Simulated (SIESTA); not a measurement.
Input and output of a self-consistent single point for Cd (P-3m1, 2 atoms in the cell) (SIESTA).

Method: GGA PBE, numerical atomic orbitals DZP, PseudoDojo PBE standard norm-conserving potentials (rewritten from UPF to PSML) (SIESTA).

The change in words: lattice scaled by 0.98; kgrid.MonkhorstPack: 11 11 5 → 11 11 6; ElectronicTemperature: 1160.45 K → 580.23 K. Reference geometry:
```
CELL_PARAMETERS angstrom
      1.48553    -2.57301     0.00000
      1.48553     2.57301     0.00000
      0.00000     0.00000     5.60314
ATOMIC_POSITIONS crystal
  Cd 0.33333 0.66667 0.25892
  Cd 0.66667 0.33333 0.75000
```

Reference input (self-consistent single point, DFT, GGA PBE, numerical atomic orbitals DZP, PseudoDojo PBE standard norm-conserving potentials (rewritten from UPF to PSML)): XC.functional = GGA; XC.authors = PBE; potentials = PseudoDojo PBE standard; PAO.BasisSize = DZP; PAO.EnergyShift = 0.01 Ry; MeshCutoff = 350 Ry; kgrid.MonkhorstPack = 11 11 5; OccupationFunction = MP; OccupationMPOrder = 0; ElectronicTemperature = 1160.45 K; MaxSCFIterations = 150; SCF.Mixer.Method = Broyden. This run's input differs from it in these lines:

```diff
@@ -9,7 +9,7 @@
 %endblock ChemicalSpeciesLabel
-LatticeConstant              2.971060 Ang
+LatticeConstant              2.911638 Ang
 %block LatticeVectors
-     0.500000000   -0.866025257    0.000000000
-     0.500000000    0.866025257    0.000000000
-     0.000000000    0.000000000    1.885906040
+     0.500000000   -0.866025584    0.000000000
+     0.500000000    0.866025584    0.000000000
+     0.000000000    0.000000000    1.885906490
 %endblock LatticeVectors
@@ -17,4 +17,4 @@
 %block AtomicCoordinatesAndAtomicSpecies
-     2.807244850    1.620766537    2.741590891  1
-     2.807244850   -1.620766537    7.941300028  1
+     2.751099197    1.588351370    2.686758976  1
+     2.751099197   -1.588351370    7.782473744  1
 %endblock AtomicCoordinatesAndAtomicSpecies
@@ -29,3 +29,3 @@
     0  11   0  0.0
-    0   0   5  0.0
+    0   0   6  0.0
 %endblock kgrid.MonkhorstPack
@@ -33,3 +33,3 @@
 OccupationMPOrder            0
-ElectronicTemperature        1160.45 K
+ElectronicTemperature        580.23 K
```

Log, with long lists cut:

```
        iscf     Eharris(eV)        E_KS(eV)     FreeEng(eV)     dDmax    Ef(eV) dHmax(eV)
   scf:    1    -9523.618248    -9535.533688    -9535.534560  0.544544 -0.692101  9.406361
   scf:    2    -9540.734630    -9538.451058    -9538.451781  0.258311 -1.074365  4.134404
   scf:    3    -9539.453022    -9539.111106    -9539.111784  0.189880 -1.358515  0.212066
   scf:    4    -9539.111621    -9539.112259    -9539.112930  0.016515 -1.407506  0.097043
   scf:    5    -9539.108262    -9539.111282    -9539.111939  0.012657 -1.429521  0.208657
   scf:    6    -9539.113822    -9539.112908    -9539.113566  0.009420 -1.448198  0.017186
   scf:    7    -9539.112925    -9539.112920    -9539.113578  0.000795 -1.449189  0.000230
   scf:    8    -9539.112919    -9539.112920    -9539.113578  0.000017 -1.449201  0.000122
   scf:    9    -9539.112919    -9539.112920    -9539.113578  0.000009 -1.449204  0.000087
SCF Convergence by DM+H criterion
max |DM_out - DM_in|         :     0.0000086131
max |H_out - H_in|      (eV) :     0.0000870154
SCF cycle converged after 9 iterations

Using DM_out to compute the final energy and forces

siesta: E_KS(eV) =            -9539.1129

siesta: E_KS - E_eggbox =     -9539.1129

siesta: Atomic forces (eV/Ang):
     1    0.000000    0.000015   -0.179701
     2   -0.000000   -0.000015    0.179132
   Tot   -0.000000    0.000000   -0.000570
   Max    0.179701
   Res    0.103586    sqrt( Sum f_i^2 / 3N )
   Max    0.179701    constrained

Stress tensor Voigt[x,y,z,yz,xz,xy] (kbar):      -42.27      -42.50       41.93        0.00        0.00        0.00
(Free)E + p*V (eV/cell)    -9538.7543
Target enthalpy (eV/cell)    -9539.1136

siesta: Program's energy decomposition (eV):
siesta: FreeEng =     -9539.113578

   [... lines left out ...]
siesta:    -0.026382    0.000000    0.000000
siesta:     0.000000   -0.026524    0.000000
siesta:     0.000000    0.000000    0.026170

siesta: Cell volume =         40.314661 Ang**3

siesta: Pressure (static):
siesta:                Solid            Molecule  Units
siesta:           0.00009707          0.00005349  Ry/Bohr**3
siesta:           0.00891211          0.00491168  eV/Ang**3
siesta:          14.27877747          7.86937415  kBar
```

The run converged in 9 iterations. Against the reference run the free energy falls by 15.9 meV/atom, the pressure goes from -4.30 to 1.43 GPa and the largest force goes from 0.089 to 0.180 eV/Å. Lattice, k-mesh and smearing change together, so these differences aren't the effect of compression alone; convergence with the k-mesh isn't shown here.

The starting cell has typed, rounded lattice constants, without a prior relaxation at this level. Its lattice was rescaled by up to half a per cent. One atom was moved a little off its site on purpose. For this run, on top of that: lattice scaled by 0.98. Values carry the incompleteness of an atom-centred basis, and here it matters for the signs: converged PBE puts the equilibrium volume of Cd above that of the reference cell, so the reference's negative pressure and the fall in energy on compression are most likely artefacts of the small DZP basis, not properties of Cd or of PBE.
